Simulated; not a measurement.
```
CELL_PARAMETERS angstrom
      6.30796     0.00000     0.00000
     -3.15398     5.46286     0.00000
      0.00000     0.00000    32.61100
ATOMIC_POSITIONS crystal
  S  0.33331 0.16651 0.27524
  S  0.33333 0.66667 0.27523
  S  0.83349 0.16680 0.27524
  S  0.83320 0.66669 0.27524
  Mo 0.16699 0.33359 0.32331
  Mo 0.16659 0.83301 0.32331
  Mo 0.66667 0.33333 0.32331
  Mo 0.66641 0.83341 0.32331
  S  0.33335 0.16617 0.37148
  S  0.33333 0.66667 0.37176
  S  0.83383 0.16718 0.37148
  S  0.83282 0.66665 0.37148
  Pb 0.33390 0.33650 0.46729
  Pb 0.66350 0.99740 0.46729
  Pb 0.00260 0.66610 0.46729
  Pb 0.00000 0.00000 0.54893
  Pb 0.33333 0.66667 0.54997
  Pb 0.66667 0.33333 0.54878
  Pb 0.00000 0.33333 0.63449
  Pb 0.33333 0.00000 0.63449
  Pb 0.66667 0.66667 0.63449
  Pb 0.33333 0.33333 0.72000
  Pb 0.66667 0.00000 0.72000
  Pb 0.00000 0.66667 0.72000
```

Method: PBE+D3(BJ) (plane waves to 420 eV, PAW). No spin–orbit coupling; the runs are not spin-polarised; with elements this heavy it can move edges by tenths of an eV. Its k-point mesh 6×6×1, Fermi–Dirac width 0.05 eV. A dipole correction is on.

Problem. Name the layers and their stacking, and give its binding and band alignment.

Solution. Pb-slab (√3×√3) on MoS2 (2×2), started at antiparallel, shifted by (1/3,2/3) (MoS2 trigonal-prismatic (1H); layers strained to one cell); relaxed from a spacing of 2.9 Å with the cell fixed and the upper two Pb layers held in-plane, and another start can end elsewhere.
| Quantity | Result |
|---|---|
| step of the vacuum level across the stack (top less bottom) | -0.65 eV |
| in-plane strain of Pb-slab against the same thin slab relaxed alone | +4.9 % |
| interaction energy of the frozen layers | -31.9 meV/Å² |
| interaction energy without the D3 term at this geometry | +0.6 meV/Å² |
| work functions of the lower and upper faces | 4.61 and 3.96 eV |
| electron and hole barriers of MoS2, by shifting the isolated sheet's edges rigidly with the potential inside it | 0.45 and 1.33 eV |
| work function of the isolated Pb-slab, frozen as in the stack, on the face that meets MoS2 | 3.89 eV |
| electron barrier by the Schottky–Mott rule, from the layers frozen as in the stack | -0.25 eV |
